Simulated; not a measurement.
**A series of runs on a sheet of W2C (3 atoms in the cell)**

```yaml
crystal:
  lattice:
    - [3.12568, 0.00000, 0.00000]
    - [-1.56284, 2.70691, 0.00000]
    - [0.00000, 0.00000, 16.54135]
  atoms:
    - { symbol: C, position: [0.00309, 0.00366, 0.49614] }
    - { symbol: W, position: [0.32298, 0.65139, 0.57643] }
    - { symbol: W, position: [0.67393, 0.34496, 0.42744] }
```

Base run A: the program with PBE, PAW files, self-consistent single point.

Its settings: kpoints.mp_grid.grid = 6 6 1; hamiltonian.xc = pbe; hamiltonian.pseudopotentials = {kind: paw} (the program's default PAW files); scf.occupations.method = cold; scf.occupations.width = 0.272 eV.

The starting cell was generated: these elements placed on a structure prototype, without a prior relaxation; it need not be a known phase or ordering of this composition. Its atoms were displaced at random. Spin-orbit coupling is off. Spin polarisation is off. In the base run, forces exceed 1 eV/Å. Without a gap this mesh is coarse (it stands for a supercell whose shortest in-plane vector is 19 Å).

ΔF is the free energy per atom less that of run A. 

Run A gave: largest force (eV/Å) 2.549; iterations 9.

Runs:
- B: scf.mixing.preconditioner: default (the program chose LDOS) → none
- C: scf.mixing.preconditioner: default (the program chose LDOS) → kerker
- D: scf.mixing.preconditioner: default (the program chose LDOS) → kerker_dos
- E: scf.mixing.preconditioner: default (the program chose LDOS) → resta; scf.mixing.eps_inf: default → 5
- F: scf.mixing.preconditioner: default (the program chose LDOS) → ldos
- G: scf.mixing.preconditioner: default (the program chose LDOS) → local_kerker
- H: scf.mixing.preconditioner: default (the program chose LDOS) → kerker; scf.mixing.q_tf: default → 0.2
- I: scf.mixing.preconditioner: default (the program chose LDOS) → kerker; scf.mixing.q_tf: default → 0.5
- J: scf.mixing.preconditioner: default (the program chose LDOS) → kerker; scf.mixing.q_tf: default → 1.5

Question: Which runs reach the base run's state, and which is quickest in iterations?

Answer: Runs B, C, D, E, F, G, H, I, J reached the same state as A (within 1 meV/atom). The fewest iterations to that state were 9 (A, F); the most were 21.

```
run  ΔF (meV/atom)  largest force (eV/Å)  iterations
---  -------------  --------------------  ----------
A             0.00                 2.549           9
B             0.00                 2.549          13
C             0.00                 2.549          21
D             0.00                 2.549          20
E             0.00                 2.549          11
F             0.00                 2.549           9
G             0.00                 2.549          12
H             0.00                 2.549          11
I             0.00                 2.549          13
J             0.00                 2.549          18
```

Keys are those of the program.
